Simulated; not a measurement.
# Point defect Zn vacancy + Al on the Zn site (V_Zn+Al_Zn) in zinc-blende ZnSe

The numbers are results of PBE, PAW (plane waves to 420 eV), not measurements. A supercell of 64 sites (2×2×2 repeats of a cell of 8 atoms) was used; the energies come from a 2×2×2 shifted sampling of its zone. Sites at the start: the Zn site; Zn 4.05 Å away. Charged cells carry a point-charge image correction with potential alignment at far atoms. Dielectric constants: PBE linear response of the host. Host gap at this level: 1.15 eV. A cell of this size leaves errors of a few tenths of an eV. The semilocal functional narrows the gap, so deep levels can fall outside it. Spin–orbit coupling is left out. Each state is the lowest found from its start.

Formation energies E_f are given with the Fermi level at the valence-band maximum. Chemical conditions: Se-rich (Δμ(Zn) = -1.43 eV, Δμ(Al) = -2.11 eV, bounded by Al2Se3 (Cc); only phases computed here count, gases as isolated molecules at 0 K). Reference phases: Al: fcc Al, Zn: hcp Zn.

The name describes the start; the neighbours show where the atoms ended.

Charges with a result: 0, −1. Others weren't obtained, and one of them could lie lower, also by skipping a charge.

| charge | moment (μB) | largest move off a lattice site (Å) | neighbours of the last Al atom of the defect at the end (Å) | image correction with alignment (eV) | E_f, Se-rich (eV) | above the lowest spin state (eV) |
|---|---|---|---|---|---|---|
| 0* | 1.0 | 0.12 | Se 2.39, Se 2.46, Se 2.46, Se 2.46 | – | – | 0.00 |
| 0* | 1.0 | 0.12 | Se 2.39, Se 2.46, Se 2.46, Se 2.46 | – | – | 0.00 |
| −1 | 0.0 | 0.16 | Se 2.38, Se 2.46, Se 2.46, Se 2.46 | 0.32 | 1.30 | 0.00 |
| −1 | not spin-polarised | 0.16 | Se 2.38, Se 2.46, Se 2.46, Se 2.46 | 0.32 | 1.30 | 0.00 |

* At this level the carrier isn't localised at the defect: at charge 0 holes occupy the valence band. That doesn't show that the acceptor is shallow: PBE tends to spread holes out too far, and zinc vacancy–donor pairs in ZnSe are known as deep acceptors with a hole localised beside the vacancy. No level is given for this state.

Starting moments that weren't kept: charge 0 began with 3 μB and ended with 1.0; charge −1 began with 2 μB and ended with 0.0.

Flagged in the runs: a strain field that reaches the edge of the cell.

All states together cost around 10 core-hours (rough).
